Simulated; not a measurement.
DFT, PBE, plane waves, the program's default PAW files: diamond-structure Si with 16 Ge on Si sites, atoms displaced (Si48Ge16), unrelaxed at the host's lattice constant, 64 atoms. Basis and mesh were picked for this test and aren't claimed converged.

* **cell**: 10.86, 10.86, 10.86 Å; 90, 90, 90°
* **distance to the nearest atom**: 2.25 to 2.37 Å
* **task**: single point
* **k mesh**: 2×2×2
* **hamiltonian.xc**: pbe
* **kind of files**: paw
* **scf.occupations.method**: gaussian
* **scf.occupations.width**: 0.05 eV
* **output.forces**: true
* **memory maximum (--max-ram)**: 4430MiB
* **accuracy**: medium (default)
* **basis.precision**: auto (default)
* **basis.xc_grid**: 2 (default)
* **scf.eigensolver.kind**: auto (default)
* **scf.mixing.algorithm**: auto (default)
* **scf.mixing.preconditioner**: auto (default)
* **scf.convergence.dr2_threshold**: 1e-06 (default)
* **scf.lower_state_search**: light (default)
* **k-points after symmetry**: 8
* **bands at the start**: 272
* **electrons**: 416
* **plane waves at Γ**: 25173
* **cutoff (eV)**: 420
* **FFT grid**: 75×75×75
* **symmetry operations**: 1

Hardware: Arm Neoverse V2, 96 cores on 1 socket, no SMT, 1 L3 cache group.

Run on 32 threads, it takes 11 s from launch to exit:

```bash
OMP_NUM_THREADS=32 DFT_TIMINGS=1 dft run --backend cpu --threads 32 --max-ram 4430MiB --events-out run.ndjson --runs-dir run.runs --progress --plain run.yaml
```

From its output:

```
precision: basis.precision auto
Crystal: 64 atoms, lattice volume = 1281.532 Å³
Basis set: ecut = 420 eV, 25173 PW (Γ), exchange–correlation on 150×150×150 points (8 copies of the dense FFT grid, shifted against one another)
Bands: 272, of which v1, the nominal top of the filled ones, is band 208 counted from 1 (207 counted from 0)
Symmetry: 1 space group operations
k-points: 8
Initial density: superposition of atomic densities (neutral atoms: chi_scale 0, normalization atom), corrected by the library's trained network
Initial wavefunctions: pseudopotential atomic-orbital guess
Eigensolver: davidson (1 slots)
Real-arithmetic eigensolve: used at every k-point from the start
Memory: 4.30 GiB modelled of 3.93 GiB budget (scf loop, 109 %)
Memory: 2.26 GiB modelled of 3.93 GiB budget (cold-start seed, 57 %)
Memory: 3.36 GiB modelled of 3.93 GiB budget (energy derivatives, 86 %)
all-band conjugate gradients solve this SCF's bands in a leaner and slower form, since memory is short
preconditioner: auto → Resta
...
── phase timings ───────────────────────
phase                  total
diag                  7.492s
mixing                0.703s
forces                0.661s
complement_search     0.628s
density               0.254s
potential             0.106s
xc_out                0.016s
fermi                 0.004s
paw_out               0.003s
energy_assemble       0.002s
energy                0.001s
hubbard               0.000s
efg                   0.000s
work_function         0.000s
charged_cell          0.000s
Σ                     9.871s
```

Times are wall-clock medians of two to five runs, from launch to exit, with nothing else on the machine. Processes are pinned to neighbouring cores unless said otherwise. The times hold for this build (release build for Arm (Neoverse V2), one process with threads). Scratch files lie in a memory file system.

Task: What holds this run back, and which change relieves it on the same cores with the result kept within 1.0 meV/atom in energy, 10 meV/Å in forces (largest component)?

Result: The largest part is band solves (diag), 67 % of the time. The iterations made 28543 applications of H to a band, on 8 k-points in 1 slot. One change that relieves it (others may too): going from --max-ram 4430MiB to --max-ram 200GiB, one of the fastest among the values tried that keep the result: 11 s to 6.7 s (1.7× as fast). The largest move is in band solves (diag): 7.5 s to 5.1 s. As resolved by the program: eigensolver slots 1 against 7. These two results differ by: energy under 0.001 meV/atom, forces (largest component) 0.0057 meV/Å. Others tried: --max-ram 14770MiB (6.8 s); --max-ram 10930MiB (7.1 s); --max-ram 8090MiB (7.4 s); --max-ram 5990MiB (8.5 s).

Keys are those of the program.
